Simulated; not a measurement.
## A computed series for TiS3: element substitutions

Consider TiS$_{3}$ (space group P2_1/m, No. 11; a = 4.903 Å, b = 3.373 Å, c = 8.682 Å, α = 90.00°, β = 97.21°, γ = 90.00°; layered, stacked along the Cartesian z axis).

Each row replaces one element on all its sites; cell and atoms are relaxed.

Levels (PAW): PBE-D3(BJ) (420 eV, no SOC); HSE06 (420 eV, spin-orbit coupling left out).

Band gaps by level, all at the geometries relaxed with PBE-D3(BJ):

```json
[
 {"case": "base", "PBE-D3(BJ)": "0.23 eV", "HSE06": "1.11 eV"},
 {"case": "Ti → Hf", "PBE-D3(BJ)": "1.03 eV", "HSE06": "?"},
 {"case": "Ti → Zr", "PBE-D3(BJ)": "1.03 eV", "HSE06": "?"}
]
```

**Question.** What belongs in the blanks?

**Answer.** 
- Ti → Hf, HSE06: 1.91 eV
- Ti → Zr, HSE06: 1.89 eV

Single points use the geometry relaxed with PBE-D3(BJ). The hybrid gap comes from the SCF mesh plus the semilocal run's edge points and a few special points and is an upper bound. Spin-orbit coupling, missing from the scalar runs, can matter with Hf. Whether these cells are dynamically stable was not tested. For HfS3 and ZrS3 in this form, whether it has been made was not checked. The final runs are not spin-polarised. The zero or small gap of TiS3 can change with the level of theory.
